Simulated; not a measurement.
Consider the energy of one form of Pt over another. The value is E(A) − E(B), in meV per atom.

A: Pt (diamond, Fd-3m), 2 atoms in the cell; this is a structure built by hand that this text hasn't matched to a measured one, k-point mesh 18×18×18 on the run's own vectors.
```xyz
2
Lattice="0.0000 2.8906 2.8906 2.8906 0.0000 2.8906 2.8906 2.8906 0.0000" Properties=species:S:1:pos:R:3 pbc="T T T"
Pt     0.0000     0.0000     0.0000
Pt     1.4453     1.4453     1.4453
```

B: Pt (fcc, Fm-3m), 1 atom in the cell, k-point mesh 26×26×26 on the run's own vectors.
```yaml
crystal:
  lattice:
    - [0.00000, 1.98606, 1.98606]
    - [1.98606, 0.00000, 1.98606]
    - [1.98606, 1.98606, 0.00000]
  atoms:
    - { symbol: Pt, position: [0.00000, 0.00000, 0.00000] }
```

Plane-wave PAW calculations with the program, its default PAW set, cutoff 420 eV. The structures are at rest with PBE. Neutral cells; Fermi-Dirac smearing of at most 0.10 eV in the solids, energies taken to zero width. A dispersion term (D3(BJ), or D4 for r2SCAN) was computed beside these levels and is taken off wherever the name lacks it. Nuclei at rest; no vibrational terms. The runs are scalar-relativistic, without spin-orbit coupling. No phonons were computed, so the higher form may be unstable once its symmetry is let go.

**Question.** What is the computed value (PBE)?

**Answer.** 1073 meV/atom for A less B, so Pt (fcc, Fm-3m) (B) lies lower.
